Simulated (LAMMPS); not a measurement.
MD of CdSe (zinc blende) at zero pressure over temperature, 4096 atoms; each row names its start.

Computed with classical MD, pair style sw, file CdTeZnSeHgS0.sw (LAMMPS).

```csv
"T (K), start",state,volume,enthalpy,"first peak of g(r), Cd-Se",coordination number of Cd by Se
"100, crystal",crystal; no diffusion seen in 30 ps,27.7395 ± 0.0001 Å³/atom,-2.4971 ± 0.0001 eV/atom,"2.62 Å, height 28.2",4.00 (counted to 3.54 Å)
"200, crystal",crystal; no diffusion seen in 30 ps,27.7981 ± 0.0001 Å³/atom,-2.4710 ± 0.0001 eV/atom,"2.62 Å, height 20.6",4.00 (counted to 3.58 Å)
"300, crystal",crystal; no diffusion seen in 30 ps,27.8564 ± 0.0002 Å³/atom,-2.4448 ± 0.0001 eV/atom,"2.62 Å, height 16.8",4.00 (counted to 3.62 Å)
"680, crystal",crystal; no diffusion seen in 30 ps,28.0723 ± 0.0004 Å³/atom,-2.3437 ± 0.0001 eV/atom,"2.63 Å, height 11.1",4.00 (counted to 3.70 Å)
"900, crystal",crystal; no diffusion seen in 30 ps,28.197 ± 0.002 Å³/atom,-2.2840 ± 0.0001 eV/atom,"2.63 Å, height 9.6",4.00 (counted to 3.70 Å)
"1120, crystal",crystal; no diffusion seen in 30 ps,28.327 ± 0.001 Å³/atom,-2.2228 ± 0.0003 eV/atom,"2.63 Å, height 8.7",4.00 (counted to 3.70 Å)
"1350, crystal",crystal; no diffusion seen in 30 ps,28.4684 ± 0.0003 Å³/atom,-2.1587 ± 0.0002 eV/atom,"2.63 Å, height 7.8",4.00 (counted to 3.66 Å)
"1580, crystal",crystal; no diffusion seen in 30 ps,28.622 ± 0.002 Å³/atom,-2.0928 ± 0.0003 eV/atom,"2.63 Å, height 7.1",4.00 (counted to 3.70 Å)
"1800, crystal",crystal; no diffusion seen in 30 ps,28.779 ± 0.001 Å³/atom,-2.0275 ± 0.0003 eV/atom,"2.64 Å, height 6.7",4.00 (counted to 3.70 Å)
"830, melt","slow or partial motion within 60 ps, no clear phase",30.44 ± 0.02 Å³/atom,-1.936 ± 0.004 eV/atom,"2.67 Å, height 7.3",3.60 (counted to 3.34 Å)
"1050, melt","slow or partial motion within 60 ps, no clear phase",30.56 ± 0.03 Å³/atom,-1.883 ± 0.006 eV/atom,"2.67 Å, height 6.6",3.68 (counted to 3.42 Å)
"1200, melt","slow or partial motion within 60 ps, no clear phase",30.56 ± 0.05 Å³/atom,-1.838 ± 0.007 eV/atom,"2.67 Å, height 6.3",3.71 (counted to 3.42 Å)
"1350, melt","slow or partial motion within 60 ps, no clear phase",30.68 ± 0.06 Å³/atom,-1.788 ± 0.008 eV/atom,"2.67 Å, height 5.9",3.75 (counted to 3.46 Å)
"1500, melt",liquid,30.99 ± 0.04 Å³/atom,-1.714 ± 0.007 eV/atom,"2.68 Å, height 5.6",3.74 (counted to 3.50 Å)
"1650, melt",liquid,31.73 ± 0.02 Å³/atom,-1.590 ± 0.002 eV/atom,"2.70 Å, height 4.7",3.77 (counted to 3.62 Å)
"1880, melt",liquid,32.95 ± 0.03 Å³/atom,-1.437 ± 0.002 eV/atom,"2.73 Å, height 4.0",3.66 (counted to 3.62 Å)
"1950, melt",liquid,33.45 ± 0.02 Å³/atom,-1.395 ± 0.001 eV/atom,"2.72 Å, height 3.9",3.62 (counted to 3.62 Å)
"2100, melt",liquid,34.49 ± 0.02 Å³/atom,-1.3216 ± 0.0004 eV/atom,"2.72 Å, height 3.8",3.57 (counted to 3.66 Å)
"2400, melt",liquid,37.6 ± 0.1 Å³/atom,-1.176 ± 0.002 eV/atom,"2.73 Å, height 3.6",3.41 (counted to 3.70 Å)
```

Caution (rows 100, crystal; 200, crystal; 300, crystal; 680, crystal; 900, crystal; 1120, crystal; 1350, crystal; 1580, crystal; 1800, crystal): in nature this polymorph isn't the stable one over the whole range of temperature at this pressure, and short runs keep a crystal in its starting form.

Caution (rows 830, melt; 1050, melt; 1200, melt; 1350, melt; 1500, melt): enthalpy drifts during the constant-pressure average: a transition or slow ageing; fluctuation values are void.

Caution (rows 1500, melt; 1650, melt; 1880, melt; 1950, melt; 2100, melt; 2400, melt): the real compound melts congruently only under the pressure of its own vapour and loses its more volatile element when open.

Caution (rows 1500, melt; 1650, melt; 1880, melt; 1950, melt; 2100, melt): this liquid lies under the melting point of about 2140 K that CdTeZnSeHgS0.sw gives, so it is undercooled.

From the crystal rows between 100 and 300 K, estimate the mean linear expansion coefficient and the heat capacity. The slope of ln V over three gives 7.0 × 10^-6 /K, and dH/dT = 3.0 kB/atom. Nuclei are classical here, so the heat capacity stays near 3 kB/atom, where a real crystal's falls off below its Debye temperature.

Fit an Arrhenius law to the diffusion of Cd in the liquid. ln D against 1/T from 1650 to 2400 K gives an activation energy of 0.98 eV and D0 = 0.022 cm²/s.

Fit an Arrhenius law to the diffusion of Se in the liquid. ln D against 1/T from 1650 to 2400 K gives an activation energy of 0.97 eV and D0 = 0.020 cm²/s.

States go by the mean squared displacement: a species diffuses where it passes 1.5 Å², still rises and gives D over 1e-6 cm²/s; a crystal has left its structure where atoms lie 0.35 Å off their sites on average or a cubic box changes its shape by 3 %, or the axial ratios of another lie 8 % off the starting cell's, which the potential's own relaxation can also do.

Uncertainties are statistical and leave out the potential's own error.
